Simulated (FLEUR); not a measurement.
A working FLEUR input for ZnS (P6_3mc, 4 atoms in the cell) (DFT, LDA (Vosko-Wilk-Nusair), all-electron FLAPW (FLEUR), scalar-relativistic valence):

```xml
# input of inpgen
ZnS FLAPW
&input film=f /
3.8956168352 -0.0000002118 0.0000000000
-1.9478082342 3.3737032486 0.0000000000
0.0000000000 0.0000000000 6.3851960000
1.8897261246
1.0 1.0 1.0

4
30 0.3333333333 0.6666666667 0.0001400000
30 0.6666666667 0.3333333333 0.5001400000
16 0.3333333333 0.6666666667 0.3748600000
16 0.6666666667 0.3333333333 0.8748600000

&comp jspins=1 /
&exco xctyp='vwn' /
&kpt div1=6 div2=6 div3=4 gamma=t /
&end /
# inp.xml
<?xml version="1.0" encoding="UTF-8" standalone="no"?>
<fleurInput fleurInputVersion="0.39">
   <comment>
      ZnS FLAPW                                                                                           
   </comment>
   <calculationSetup>
      <cutoffs Kmax="4.0" Gmax="14.0" GmaxXC="14.0" numbands="0"/>
      <scfLoop itmax="80" minDistance="0.00001" maxIterBroyd="99" imix="Anderson" alpha="0.05" precondParam="0.0" spinf="2.0"/>
      <coreElectrons ctail="T" frcor="F" kcrel="0" coretail_lmax="0"/>
      <xcFunctional name="vwn" relativisticCorrections="F"/>
      <magnetism jspins="1"/>
      <soc l_soc="F" theta="0.0" phi="0.0" spav="F"/>
      <expertModes spex="0" secvar="F"/>
      <geometryOptimization l_f="T" forcealpha="1.0" forcemix="BFGS" epsdisp="0.00001" epsforce="0.00001"/>
      <ldaU l_linMix="F" mixParam="0.05" spinf="1.0"/>
   </calculationSetup>
   <cell>
      <bzIntegration valenceElectrons="36.0" mode="gauss" fermiSmearingEnergy="0.00073499">
         <kPointListSelection listName="default-1"/>
         <!-- k-points included here -->
         <xi:include xmlns:xi="http://www.w3.org/2001/XInclude" href="kpts.xml"> </xi:include>
      </bzIntegration>
      <!-- symmetry operations included here -->
      <xi:include xmlns:xi="http://www.w3.org/2001/XInclude" href="sym.xml"> </xi:include>
      <bulkLattice scale="1.0">
         <bravaisMatrix>
            <row-1>    7.3616489049090124    -0.0000004002439932     0.0000000000000000</row-1>
            <row-2>   -3.6808241058787350     6.3753751655273083     0.0000000000000000</row-2>
            <row-3>    0.0000000000000000     0.0000000000000000    12.0662716918914210</row-3>
         </bravaisMatrix>
      </bulkLattice>
   </cell>
   <atomSpecies>
      <species name="Zinc (Zn)" element="Zn" atomicNumber="30">
         <mtSphere radius="2.55" gridPoints="879" logIncrement="0.014"/>
         <atomicCutoffs lmax="10" lnonsphr="8"/>
         <electronConfig flipSpins="F">
            <coreConfig>(1s1/2) (2s1/2) (2p1/2) (2p3/2) (3s1/2) (3p1/2) (3p3/2)</coreConfig>
            <valenceConfig>(4s1/2) (3d3/2) (3d5/2)</valenceConfig>
         </electronConfig>
         <energyParameters s="4" p="4" d="3" f="4"/>
         <lo type="HELO" l="2" n="4" eDeriv="0"/>
      </species>
      <species name="Sulfur (S)" element="S" atomicNumber="16">
         <mtSphere radius="1.67" gridPoints="575" logIncrement="0.02"/>
         <atomicCutoffs lmax="6" lnonsphr="4"/>
         <electronConfig flipSpins="F">
            <coreConfig>(1s1/2) (2s1/2) (2p1/2) (2p3/2)</coreConfig>
            <valenceConfig>(3s1/2) (3p1/2) (3p3/2)</valenceConfig>
            <stateOccupation state="(3p1/2)" spinUp="0.6666666666667" spinDown="0.6666666666667"/>
            <stateOccupation state="(3p3/2)" spinUp="1.3333333333333" spinDown="1.3333333333333"/>
         </electronConfig>
         <energyParameters s="3" p="3" d="3" f="4"/>
      </species>
   </atomSpecies>
   <atomGroups>
      <atomGroup species="Zinc (Zn)">
         <relPos label="                   1">1.000/3.000 -1.000/3.000 .0001400000</relPos>
         <relPos label="                   2">-1.000/3.000 1.000/3.000 -.4998600000</relPos>
         <force calculate="T" relaxXYZ="TTT"/>
      </atomGroup>
      <atomGroup species="Sulfur (S)">
         <relPos label="                   3">1.000/3.000 -1.000/3.000 .3748600000</relPos>
         <relPos label="                   4">-1.000/3.000 1.000/3.000 -.1251400000</relPos>
         <force calculate="T" relaxXYZ="TTT"/>
      </atomGroup>
   </atomGroups>
   <output dos="F" band="F" slice="F">
      <checks vchk="F" cdinf="F"/>
      <bandDOS minEnergy="-.5*Htr" maxEnergy="0.5*Htr" sigma="0.015" storeEVData="T"/>
      <vacuumDOS vacdos="F" integ="F" star="F" nstars="0" locx1="0.0" locy1="0.0" locx2="0.0" locy2="0.0" nstm="0" tworkf="0.0"/>
      <unfoldingBand unfoldBand="F" supercellX="1" supercellY="1" supercellZ="1"/>
      <plotting iplot="0" polar="F">
         <plot TwoD="T" vec1="  1.0  0.0  0.0" vec2="  0.0  1.0  0.0" vec3="  0.0  0.0  1.0" zero="  0.0  0.0  0.0" file="plot"/>
      </plotting>
      <chargeDensitySlicing numkpt="0" minEigenval="0.0" maxEigenval="0.0" nnne="0" pallst="F"/>
      <specialOutput eonly="F"/>
      <magneticCircularDichroism mcd="F" energyLo="-10.0" energyUp="0.0"/>
   </output>
  <!-- We include the file relax.xml here to enable relaxations (see documentation) -->
  <xi:include xmlns:xi="http://www.w3.org/2001/XInclude" href="relax.xml"> <xi:fallback/> </xi:include>
</fleurInput>
```

The run converged in 16 iterations: free energy E − TS -119269.1985 eV; top of the valence band (on the code's own zero) 3.13 eV; gap on the k-point mesh 1.65 eV; largest force (vector length) 0.008 eV/Å. Each of these slips is then made, one at a time:

(1)
```diff
-         <mtSphere radius="2.55" gridPoints="879" logIncrement="0.014"/>
+         <mtSphere radius="1.40" gridPoints="879" logIncrement="0.014"/>
-         <mtSphere radius="1.67" gridPoints="575" logIncrement="0.02"/>
+         <mtSphere radius="0.92" gridPoints="575" logIncrement="0.02"/>
```

(2)
```diff
-      <scfLoop itmax="80" minDistance="0.00001" maxIterBroyd="99" imix="Anderson" alpha="0.05" precondParam="0.0" spinf="2.0"/>
+      <scfLoop itmax="5" minDistance="0.00001" maxIterBroyd="99" imix="Anderson" alpha="0.05" precondParam="0.0" spinf="2.0"/>
```

Problem. What happens in each case?

Solution. 
(1) Muffin-tin spheres that are too small. The program stopped with an error at about iteration 2.
```
Error message: Too low eigenvalue detected
Error occurred in subroutine: fermi
Hint: If the lowest eigenvalue is more than 1Htr below the lowest energy parameter, you probably have picked up a ghoststate
Error from PE:0/1
```

(2) An iteration limit that is too low. The run ended unconverged after 5 iterations. The total energy was by then within about 0.02 eV of the converged one, but the largest force still read 0.105 eV/Å (converged: 0.008 eV/Å) and the gap 1.58 eV (converged: 1.65 eV).

The starting cell comes from a database of computed structures (which also holds hypothetical and non-ambient phases and stackings), without a prior relaxation at this level. Its lattice was rescaled by a random factor within 2.5 % of one. Values depend on the basis (sphere radii, cutoffs, local orbitals), which need not be converged.

Left out of this page: 3 runs of the series outside the window shown, repeating another row's setting, or not comparable.
